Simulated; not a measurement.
Output of an unnamed-code run (abridged):

```
WARN dft: RAYON_NUM_THREADS=1 ignored (pool sized by the plan → 1); use --threads N
basis.fft_grid_basis auto: the FFT boxes are laid along the combinations [[1, 0, -1], [0, 1, -1], [0, 0, 1]] of the cell's own vectors, 2.694, 2.694 and 4.487 …
Pseudopotentials: kind: paw
Pseudopotential: Ni, paw, valence charge 18
Pseudopotential: Pt, paw, valence charge 18
Crystal: 2 atoms, lattice volume = 26.445 Å³
Basis set: ecut = 420.4159175005146 eV, 537 PW (Γ), FFT grids on a1−a3, a2−a3, a3
Bands: 23, of which v1, the nominal top of the filled ones, is band 18 counted from 1 (17 counted from 0)
Symmetry: 6 space group operations
Space group: R3m (ITA 160), of the structure as read, at distance tolerance 3.0e-5 Å
Magnetic group: BNS 160.65 (UNI 1295), of the structure as read, at distance tolerance 3.0e-5 Å
k-points: 288 of 2744 (time reversal used)
PAW frozen core: Ni, regenerated for the run's functional, and the local potential with it
PAW frozen core: Pt, regenerated for the run's functional, and the local potential with it
Initial density: superposition of atomic densities (chi_scale 0.1, normalization cell)
Starting moments: Σ|m| = 2 μB on 1 of 2 sites
Initial wavefunctions: pseudopotential atomic-orbital guess
Eigensolver: davidson
Functional: x = slater, c = lda
SCF iter   1: F=—  HF=-18018.019194 eV  |F-HF|=—  |Δ(HF+E_count)|=         —  Δρ=1.58e-1 (↑1.20e-1 ↓1.58e-1)  dr2=6.98e0  dr2_m=3.76e0  M=0.646 μB ∫|m|=0.677 μB  β_m=0.30  ethr=3.10e-3  ⟨swp⟩=4.9  Hψ=49374  notcnv=0
Mixer restart at iter 1: flushing history
all-band conjugate gradients solve this SCF's bands
preconditioner: auto → Kerker (q_TF=auto, 2.872 Å⁻¹)
spin=Collinear: Kerker preconditioning applied to the charge; magnetization (m = ρ↑ − ρ↓) channel mixes plain (no charge-response kernel on spin).
SCF iter   2: F=—  HF=-18018.112513 eV  |F-HF|=—  |Δ(HF+E_count)|=   9.33e-2  Δρ=1.00e-1 (↑7.72e-2 ↓1.00e-1)  dr2=2.68e0  dr2_m=1.59e0  M=0.739 μB ∫|m|=0.777 μB  β_m=0.55  ethr=3.10e-3  ⟨swp⟩=2.1  Hψ=20932  notcnv=0  defer=10
SCF iter   3: F=—  HF=-18018.453997 eV  |F-HF|=—  |Δ(HF+E_count)|=   3.41e-1  Δρ=3.71e-2 (↑7.24e-3 ↓3.71e-2)  dr2=4.82e-1  dr2_m=8.17e-2  M=0.741 μB ∫|m|=0.790 μB  β_m=0.69  ethr=3.10e-3  ⟨swp⟩=2.6  Hψ=23889  notcnv=0  defer=16
SCF iter   4: F=—  HF=-18018.459588 eV  |F-HF|=—  |Δ(HF+E_count)|=   5.59e-3  Δρ=1.68e-2 (↑1.10e-2 ↓1.68e-2)  dr2=8.56e-2  dr2_m=4.35e-3  M=0.847 μB ∫|m|=0.904 μB  β_m=0.66  ethr=1.34e-3  ⟨swp⟩=2.1  Hψ=22391  notcnv=0  defer=55
SCF iter   5: F=—  HF=-18018.427130 eV  |F-HF|=—  |Δ(HF+E_count)|=   3.25e-2  Δρ=8.99e-3 (↑3.04e-3 ↓8.99e-3)  dr2=1.07e-2  dr2_m=5.83e-3  M=0.840 μB ∫|m|=0.898 μB  β_m=0.83  ethr=2.38e-4  ⟨swp⟩=2.5  Hψ=23025  notcnv=0  defer=56
SCF iter   6: F=—  HF=-18018.430965 eV  |F-HF|=—  |Δ(HF+E_count)|=   3.83e-3  Δρ=5.05e-3 (↑1.73e-3 ↓5.05e-3)  dr2=4.53e-3  dr2_m=1.82e-3  M=0.869 μB ∫|m|=0.931 μB  β_m=0.91  ethr=2.97e-5  ⟨swp⟩=2.0  Hψ=18429  notcnv=0  defer=56
SCF iter   7: F=—  HF=-18018.430614 eV  |F-HF|=—  |Δ(HF+E_count)|=   3.51e-4  Δρ=1.31e-3 (↑4.24e-4 ↓1.31e-3)  dr2=8.54e-4  dr2_m=5.32e-5  M=0.869 μB ∫|m|=0.933 μB  β_m=0.90  ethr=1.26e-5  ⟨swp⟩=2.1  Hψ=19118  notcnv=0  defer=56
SCF iter   8: F=—  HF=-18018.430716 eV  |F-HF|=—  |Δ(HF+E_count)|=   1.02e-4  Δρ=1.42e-3 (↑4.33e-4 ↓1.42e-3)  dr2=7.62e-4  dr2_m=6.40e-5  M=0.869 μB ∫|m|=0.933 μB  β_m=0.95  ethr=2.37e-6  ⟨swp⟩=1.0  Hψ=13336  notcnv=0  defer=56
SCF iter   9: F=—  HF=-18018.430659 eV  |F-HF|=—  |Δ(HF+E_count)|=   5.65e-5  Δρ=1.21e-4 (↑5.50e-5 ↓1.21e-4)  dr2=7.58e-6  dr2_m=3.17e-7  M=0.873 μB ∫|m|=0.937 μB  β_m=0.98  ethr=2.12e-6  ⟨swp⟩=1.3  Hψ=13460  notcnv=0  defer=56
SCF iter  10: F=—  HF=-18018.430659 eV  |F-HF|=—  |Δ(HF+E_count)|=   7.07e-7  Δρ=1.63e-5 (↑4.22e-6 ↓1.63e-5)  dr2=9.44e-8  dr2_m=1.49e-8  M=0.873 μB ∫|m|=0.938 μB  β_m=0.99  ethr=2.11e-8  ⟨swp⟩=2.0  Hψ=15502  notcnv=0  defer=56
SCF iter  11: F=-18018.430659 eV  HF=-18018.430659 eV  |F-HF|=1.72e-8  |Δ(HF+E_count)|=  9.97e-10  Δρ=6.56e-6 (↑2.01e-6 ↓6.56e-6)  dr2=1.91e-8  dr2_m=1.91e-9  M=0.873 μB ∫|m|=0.938 μB  ethr=2.62e-10  ⟨swp⟩=2.9  Hψ=45537  notcnv=0
SCF 1 converged in 11 iterations: F = -18018.430659 eV  dr2 = 1.91e-8
SCF converged after 11 iterations
Magnetization: 0.8734 μB (18.4367 up, 17.5633 down)
Absolute magnetization: 0.9380 μB (∫|ρ↑−ρ↓|, with the PAW one-centre terms)
Spin contamination: 0.0153 ħ² per cell (⟨S²⟩ above its minimum at these occupations)
Per-site moments (μB) at R_I (Å): [(0.7082883289792589, 1.0628230065442266), (0.19145739225191855, 1.0628230065442266)]
Free energy (F): -18018.430659 eV
Harris-Foulkes:  -18018.430659 eV  (|F-HF|=1.72e-8)
Internal energy: -18018.329506 eV  (E = F + TS)
E sigma→0 (E₀):  -18018.380082 eV
Entropy (-TS):   -0.101152 eV (-50.576 meV/atom)
Fermi energy:    20.407816 eV
--- Per-component energies (eV) ---
  E_band       = -422.767333
  E_kinetic    = 921.225570
  E_local      = -5056.676444  (includes V_loc(G=0)·N_el)
  E_nonlocal   = 847.925531
  E_hartree    = 2050.657459
  E_xc         = -344.837550
  E_vxc        = -412.043063  (∫ρ·V_xc dr)
  E_paw        = -10742.876607  (= ΣΔE_a)
  E_vpaw       = -824.509026  (= ΣTr[D̂ρ^β])
  E_aug_tail   = 0.000609  (compensation charges beyond the density's cutoff)
  E_ewald      = -5694.646065
  E_core_change = 0.897990  (= ΣΔE_core)
  E_smearing   = -0.101152  (= −TS)
  E_closure    = 0.000000  (closes the sum)
  Σ components = -18018.430659   (vs F -18018.430659, Δ=0.00e0)
--- Forces (eV/Å), atoms counted from 1 ---
  atom   1  Ni     0.00000000     0.00000004    -0.48947279
  atom   2  Pt     0.00000000    -0.00000004     0.48947071
  max |Σ_I F_I| component: 2.08e-6 eV/Å
--- Stress (GPa, compression-positive) ---
       -9.743596       0.000000      -0.000000
        0.000000      -9.743596      -0.000000
       -0.000000      -0.000000      -9.590689
  P = ⅓ Tr σ = -9.6926 GPa (-96.926 kbar)
  The stress holds the Pulay correction. Without it, at fixed plane waves, as pw.x and ABINIT print it: P = -9.7583 GPa
--- Band table (eV; the first three rows and the last of 576) ---
  k-point 0 ↑: bands = ["-82.1678", "-78.4863", "-43.0827", "-42.9003", "-42.9003", "-32.5455", "-32.4007", "-32.4007", "10.4733", "13.8776", "16.3898", "16.3898", "17.7455", "17.7455", "18.0404", "19.1243", "19.1243", "20.1783", "20.1783", [...]
  k-point 1 ↑: bands = ["-82.1674", "-78.4846", "-43.0821", "-42.9037", "-42.9011", "-32.5425", "-32.4257", "-32.4068", "10.6702", "14.0075", "16.2818", "16.5327", "17.5914", "17.7732", "18.0776", "19.0723", "19.1445", "19.2058", "20.1278", [...]
  k-point 2 ↑: bands = ["-82.1663", "-78.4800", "-43.0807", "-42.9134", "-42.9036", "-32.5340", "-32.4955", "-32.4238", "11.2347", "14.3643", "16.0266", "16.9389", "17.1075", "17.8551", "18.1651", "18.5143", "18.9537", "19.2097", "19.9886", [...]
  k-point 287 ↓: bands = ["-81.3281", "-78.3773", "-42.2651", "-42.0882", "-42.0882", "-32.3999", "-32.2844", "-32.2844", "11.6713", "14.2503", "16.3783", "16.6919", "16.6919", "18.5524", "19.0519", "19.0519", "19.2758", "19.2758", "19.7458", [...]
```

The structure:

```
CELL_PARAMETERS angstrom
      1.34683     0.77759     4.20850
     -1.34683     0.77759     4.20850
      0.00000    -1.55519     4.20850
ATOMIC_POSITIONS crystal
  Ni 0.00396 0.00396 0.00396
  Pt 0.50000 0.50000 0.50000
```
Moments meant for the start (each program seeds them in its own way; μB, in the order of the atoms Ni Pt): 2.0 0.0.

Reconstruct the input of this run.

Other spellings and defaults could give the same log, and not every line can be read from it. The input that was run (DFT, LDA (PW92), plane waves, default PAW files made with PBE):

Unnamed-code input:
```yaml
# NiPt
crystal:
  lattice:
    - [1.34683200, 0.77759300, 4.20849900]
    - [-1.34683200, 0.77759300, 4.20849900]
    - [0.00000000, -1.55518800, 4.20849900]
  atoms:
    - { symbol: Ni, position: [0.00396000, 0.00396000, 0.00396000], spin: 2.0 }
    - { symbol: Pt, position: [0.50000000, 0.50000000, 0.50000000] }
basis:
  ecutwfc: 30.9 Ry
kpoints:
  mp_grid: { grid: [14, 14, 14] }
hamiltonian:
  xc: lda
  pseudopotentials: { kind: paw }
magnetization:
  spin_polarized: true
scf:
  occupations: { method: fermi_dirac, width: 0.0073 Ry }
output:
  forces: true
  eigenvalues: true
  stress: true
```

The starting cell comes from a database of computed structures (which also holds hypothetical and non-ambient phases and stackings), without a prior relaxation at this level. Its lattice was rescaled by up to half a per cent. One atom was moved a little off its site on purpose. Spin-orbit coupling is off. With one magnetic atom in the cell only a parallel order is possible. With a pressure of about -10 GPa the cell is away from its equilibrium volume at this level. The unnamed code's pressure includes its estimate of the finite-basis (Pulay) stress.

The unnamed code is a quantum-chemistry and plane-wave program.
